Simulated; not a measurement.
**How far PBE and r2SCAN part for CuCl**

The parent structure is CuCl in the zinc blende structure (space group F-43m, No. 216; a = 5.424 Å).

(Cell as relaxed with PBE.)

Levels (PAW): PBE (420 eV, scalar-relativistic without spin-orbit coupling); r2SCAN (500 eV, spin-orbit coupling left out).

Each level relaxes its own structure.

| quantity | PBE | r2SCAN |
|---|---|---|
| volume per atom | 19.95 Å³ | ___ |
| lattice parameter a | 5.424 Å | ___ |
| band gap | 0.53 eV | ___ |
| gap character | direct at Γ | ___ |
| electron mass | 0.22 mₑ | ___ |
| hole mass (degenerate bands, along [100]) | 0.39, 1.6, 1.6 mₑ | ___ |

Q: Given the PBE results, estimate those of r2SCAN.

A: 
- volume per atom, r2SCAN: 19.22 Å³
- lattice parameter a, r2SCAN: 5.357 Å
- band gap, r2SCAN: 0.97 eV
- gap character, r2SCAN: direct at Γ
- electron mass, r2SCAN: 0.27 mₑ
- hole mass (degenerate bands, along [100]), r2SCAN: 0.61, 1.5, 1.5 mₑ

PBE's volume per atom lies 0.73 Å³ above r2SCAN's (3.8 %); PBE's lattice parameter a lies 0.067 Å above r2SCAN's (1.2 %); PBE's band gap lies 0.44 eV below r2SCAN's; the two agree on the gap character. Neither level is exact; r2SCAN is the comparison here, not a measurement.

Effective masses come from finite differences of ±0.01 Å⁻¹. Stability against distortions was not tested. No Hubbard U is applied. All final runs are without spin polarisation.
